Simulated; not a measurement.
The starting structures come from a database of crystals and need not be the phases stable at ambient conditions.

Input:

```yaml
crystal:
  lattice:
    - [3.88054, 0.00000, 0.00000]
    - [0.00000, 3.88054, 0.00000]
    - [0.00000, 0.00000, 3.70714]
  atoms:
    - { symbol: Cr, position: [0.00000, 0.00000, 0.00000] }
    - { symbol: Co, position: [0.50000, 0.50000, 0.00000] }
    - { symbol: Pt, position: [0.50000, 0.00000, 0.50000] }
    - { symbol: Pt, position: [0.00000, 0.50000, 0.50000] }
```

Space group of this cell: P4/mmm. The cell is taken as given; by PBEsol its mean pressure is -11.2 GPa.

Signs of the converged moments (0: under 0.4 μB), in the order of the atoms: + − 0 0.

The collinear ferrimagnetic order is imposed and was not compared with others. The moments are laid along axes of the conventional cell, in Cartesian components: c = (0.00, 0.00, 1.00); a = (1.00, 0.00, 0.00); a+b = (0.71, 0.71, 0.00). Mesh 14×14×14, Fermi-Dirac width 0.05 eV; energies are free energies at that width, and shape anisotropy is left out.

### Question
Predict the easy direction and the energies of the other directions from PBEsol with self-consistent spin-orbit coupling.

### Answer
Lowest: in the plane normal to c; a and a+b are too close in energy to rank on this one mesh. E(a) − E(c) = -1.3 meV a cell (-3.8 MJ/m³); E(a+b) − E(c) = -1.3 meV a cell (-3.7 MJ/m³).
